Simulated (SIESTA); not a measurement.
SIESTA 5.4.2, DFT, PBE, numerical atomic orbitals DZP, PseudoDojo PBE standard norm-conserving (rewritten from UPF to PSML): ZrSe2 (from the phase in space group 164, mp-2076), 3 atoms. Basis and mesh were picked for this test and aren't claimed converged.

```
Item                                             Result
---------------------  --------------------------------
cell                   3.81, 3.81, 6.40 Å; 90, 90, 120°
task                                                scf
k mesh                                            6×6×4
PAO.BasisSize                                       DZP
PAO.EnergyShift                                 0.01 Ry
MeshCutoff                                       300 Ry
ElectronicTemperature                             300 K
MaxSCFIterations                                    200
SCF.DM.Tolerance                                 0.0001
Diag.ParallelOverK                                 true
SolutionMethod                         diagon (default)
Diag.Algorithm             Divide-and-Conquer (default)
SCF.H.Tolerance                      0.001 eV (default)
k-points                                             89
basis orbitals                                       55
electrons                                            44
real-space mesh                                36×36×72
```

Settings of this run: SCF.Mixer.Method = linear, SCF.Mixer.Weight = 0.25, SCF.Mixer.History = 6, SCF.Mix = Hamiltonian; 2 ranks.

```tsv
iteration	FreeEng (eV)	dDmax	dHmax (eV)
1	-7973.426418	1.567547	8.853224
2	-7975.665915	0.156611	1.206157
3	-7975.732931	0.036457	0.943462
4	-7975.752643	0.016567	0.519665
5	-7975.759817	0.008943	0.353136
6	-7975.762595	0.005723	0.246519
7	-7975.763706	0.003571	0.169464
8	-7975.764161	0.002282	0.116793
9	-7975.764350	0.001463	0.080395
10	-7975.764431	0.000946	0.055452
11	-7975.764465	0.000615	0.038338
12	-7975.764480	0.000403	0.026595
13	-7975.764487	0.000265	0.018520
14	-7975.764490	0.000175	0.012952
15	-7975.764491	0.000116	0.009100
16	-7975.764492	0.000077	0.006423
17	-7975.764492	0.000052	0.004556
18	-7975.764492	0.000035	0.003246
19	-7975.764492	0.000023	0.002324
20	-7975.764492	0.000016	0.001671
21	-7975.764492	0.000012	0.001206
22	-7975.764492	0.000008	0.000874
```

It converged after 22 SCF iterations.

Question: Which change of one setting makes this cycle converge in far fewer steps?

Answer: This is not unique; one that fits is SCF.Mixer.Method = Broyden (10 SCF iterations), all else kept. The first change moves the result by: energy equal as printed, forces (largest component) 0.056 meV/Å, pressure under 0.001 GPa. Counts are of single runs.
